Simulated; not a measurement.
The reference is Si in the diamond structure (space group Fd-3m, No. 227; a = 5.434 Å).

The other end (x = 1) is Ge in the diamond structure (space group Fd-3m, No. 227): 22.86 Å³/atom, gap zero.

Computed with PBEsol, PAW, 420 eV (spin-orbit coupling left out).

The change: Ge replaces 37.5 % of the Si, ordered in a cell of 8 atoms (starting symmetry Pmm2) and fully relaxed.

Starting cell:

```
CELL_PARAMETERS angstrom
      0.00000    -2.76358    -2.76358
      0.00000    -2.76358     2.76358
    -11.05432     0.00000     0.00000
ATOMIC_POSITIONS crystal
  Si 0.00000 0.00000 0.75000
  Ge 0.50000 0.50000 0.50000
  Ge 0.00000 0.00000 0.25000
  Si 0.50000 0.50000 0.00000
  Si 0.50000 0.00000 0.62500
  Si 0.00000 0.50000 0.37500
  Ge 0.50000 0.00000 0.12500
  Si 0.00000 0.50000 0.87500
```

Task: How does this affect the gap character?

Result: The gap character (in this cell's own zone, which can be folded) comes out as indirect, Γ → Z.

Task: Predict the new deviation of the volume from the linear.

Result: The deviation of the volume from the linear (Vegard-type) interpolation is -0.7 %.

These are small ordered cells, not random alloys; other orderings at the same x differ. Whether these cells are dynamically stable was not tested. A zero or small gap of Ge can be the functional's error rather than a property of the material. Labels are those of the standard path for the cell's own space group.
